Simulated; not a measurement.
Consider GaN in the wurtzite structure (space group P6_3mc, No. 186).

```
CELL_PARAMETERS angstrom
      3.21837     0.00000     0.00000
     -1.60918     2.78719     0.00000
      0.00000     0.00000     5.24320
ATOMIC_POSITIONS crystal
  Ga 0.33333 0.66667 0.00014
  Ga 0.66667 0.33333 0.50014
  N  0.33333 0.66667 0.37686
  N  0.66667 0.33333 0.87686
```

Cartesian axes are those of the cell as printed.

All numbers come from PBE, PAW, 420 eV (no spin-orbit coupling).

It is then changed as follows: tensor shear ε_xz = +1.33 % (engineering shear γ = 0.0266), atoms relaxed at fixed cell.

Question: Predict the stress tensor and what it implies for the stiffness.

Answer: Stress of the strained cell less that of the base (GPa, compression positive):
```
  -0.05    0.00   -2.37
   0.00    0.03    0.00
  -2.37    0.00    0.05
```

Then −Δσ/γ with γ = 2ε = 0.0266 gives secant stiffness values (nonlinear terms included at this strain): C55 ≈ 89 GPa.

Stability against distortions was not tested.
